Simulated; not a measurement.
A calculation on SrSnO3 (I4/mcm, No. 140, 10 atoms in the cell; start mp-12867; a measured phase of this formula has another space group) returned lattice constant a 5.661 Å, lattice parameter c 8.243 Å, equilibrium volume per atom 13.21 Å³/atom.

Question: Which level of theory produced these numbers?
A. LDA
B. PBE-D3(BJ)
C. PBE
D. PBEsol

Answer: D, PBEsol

The others give: PBE 5.734 Å, 8.336 Å, 13.71 Å³/atom; PBE-D3(BJ) 5.692 Å, 8.293 Å, 13.43 Å³/atom; LDA 5.601 Å, 8.168 Å, 12.81 Å³/atom.

Unless a cell is named, each level is at its own relaxed cell (LDA 12.81, PBE 13.71, PBE-D3(BJ) 13.43, PBEsol 13.21 Å³/atom).

Caveats: the relaxation could not lower the start's symmetry, so the cell can be a saddle point above a distorted one (PBE, PBE-D3(BJ), LDA, PBEsol). The program's density-functional and Hartree–Fock values are scalar-relativistic unless marked +SOC, with PAW data made under PBE.

A start named mp-… is a Materials Project structure, which need not be a measured phase.
